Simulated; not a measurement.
Functionals compared on H on the unreconstructed (001) (indexed on the two-atom tetragonal cell) surface of TiAl (top plane Ti), one in a 2x2 cell, started at the site 'top Ti', in the program (plane waves, PAW). The structure was relaxed with PBE; the other rows are single points on it, each with its references at the same level. Adsorption energies are per H atom against half an H2 molecule; negative means bound. Cutoff 420 eV (500 eV for r2SCAN).

Model: 21-atom slab, 7.9 Å thick at the start under the adsorbate (thin: gaps and levels are the slab's own), 5x5x1 mesh, Fermi-Dirac 0.1 eV, dipole correction, 8 atoms held, the rest relaxed; symmetry of the start imposed, which keeps H right above a Ti atom, not necessarily its most stable site; no spin, no spin-orbit, no U, no dispersion correction.

```csv
functional,adsorption energy (eV),work function of the top face (eV),change of the work function (eV),rough cost of the single point
PBE,-0.09,4.57,0.18,–
RPBE,-0.02,4.44,0.18,roughly 60 core-seconds
r2SCAN,-0.14,4.59,0.13,around 2.4 core-minutes (rough)
```

The program is a code for electronic structure.
